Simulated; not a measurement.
**Effort and miss along a sweep of basis.ecutwfc: a (001) slab of Sn (cut from a parent of space group no. 227; 4 atoms in the cell)**

```xyz
4
Lattice="4.6331 0.0000 0.0000 -4.6331 4.6331 0.0000 0.0000 0.0000 16.9275" Properties=species:S:1:pos:R:3 pbc="T T T"
Sn     0.0000     0.0000     7.6425
Sn     2.3166     0.0000     6.0000
Sn    -2.3166     2.3166    10.9275
Sn     0.0000     2.3166     9.2850
```

Level of theory: PBE, PAW files (plane waves).

Base settings: basis.ecutwfc = 420 eV; kpoints.mp_grid.grid = 10 10 1; hamiltonian.xc = pbe; hamiltonian.pseudopotentials = {kind: paw} (the program's default PAW files); scf.occupations.method = cold; scf.occupations.width = 0.2 eV.

Misses are taken against the tightest run, 840 eV, which need not be fully converged itself. The energy is the free energy per atom.

The count of work is k-points × plane waves × bands × iterations; it is no time, and leaves out set-up, grids and terms that scale otherwise. Core times come from one kind of shared machine and are given to one figure; runs under 30 s give none.

The starting cell comes from a database of computed structures (which also holds hypothetical and non-ambient phases and stackings), without a prior relaxation at this level. The slab is cut from that crystal, and its faces are unrelaxed. Its lattice was rescaled in the plane by a random factor within 2.5 % of one.

| basis.ecutwfc | energy less reference (meV/atom) | largest difference in the force on any atom (eV/Å) | count of work / reference | core time / reference (rough) |
|---|---|---|---|---|
| 170 eV | 12169.74 | 0.276 | 0.089 | – |
| 210 eV | 2207.57 | 0.124 | 0.13 | – |
| 250 eV | 343.76 | 0.057 | 0.16 | – |
| 295 eV | 28.81 | 0.011 | 0.21 | – |
| 335 eV | 2.49 | 0.001 | 0.25 | – |
| 380 eV | 0.69 | 0.000 | 0.31 | – |
| 420 eV | 0.38 | 0.000 | 0.35 | – |
| 485 eV | 0.14 | 0.000 | 0.44 | 0.4 |
| 545 eV | 0.09 | 0.000 | 0.52 | 0.5 |
| 630 eV | 0.03 | 0.000 | 0.65 | 0.6 |
| 735 eV | 0.01 | 0.000 | 0.82 | 0.8 |
| 840 eV | 0.00 | 0.000 | 1.0 | 1 |

Coarsest setting among those run that, with all tighter ones, holds the energy within 1 meV/atom of the reference: 380 eV, off by 0.69 meV/atom; it needs 0.31 of the reference's count of work.

Coarsest setting among those run that, with all tighter ones, holds the energy within 0.5 meV/atom of the reference: 420 eV, off by 0.38 meV/atom; it needs 0.35 of the reference's count of work.

The step from 170 eV to 295 eV: it takes the miss in the energy from 12000 to 29 meV/atom, for 2.4 times the count of work.

Keys are those of the program.
